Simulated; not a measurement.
Results of r²SCAN (plane waves, PAW) for SnSe (Cmcm, No. 63, 4 atoms in the cell; start COD 9008296; cell measured at 825 K).

Run with plane-wave cutoff 560 eV, 8×8×8 k mesh, Fermi–Dirac smearing 0.01 eV, scalar-relativistic PAW data made under PBE.

Cell (relaxed at this level):

Space group Cmcm (No. 63); a = 4.2719 Å, b = 12.0229 Å, c = 4.2604 Å, α = 90.00°, β = 90.00°, γ = 90.00°

```json
[
 {"atom": "Sn", "site": "4c", "symmetry": "m2m", "x": "0.0000", "y": "0.1285", "z": "0.7500"},
 {"atom": "Se", "site": "4c", "symmetry": "m2m", "x": "0.0000", "y": "0.6469", "z": "0.2500"}
]
```
(The calculation used a cell of 4 atoms; values per cell refer to that cell.)

Question: Predict the band gap, smallest direct gap on the k points sampled and Γ–Γ gap.

Answer: 
- band gap = 0.42 eV
- smallest direct gap on the k points sampled = 0.70 eV
- Γ–Γ gap = 4.48 eV

Note: the cell has widely spaced layers and the level no dispersion term, so their spacing and the moduli can rest on weak binding.

Spin–orbit coupling is not included.

The computed numbers hold no vibrational or temperature effects.

Cost on a shared machine: about 100 core-seconds (a rough figure).

The program is a quantum-chemistry and plane-wave code.
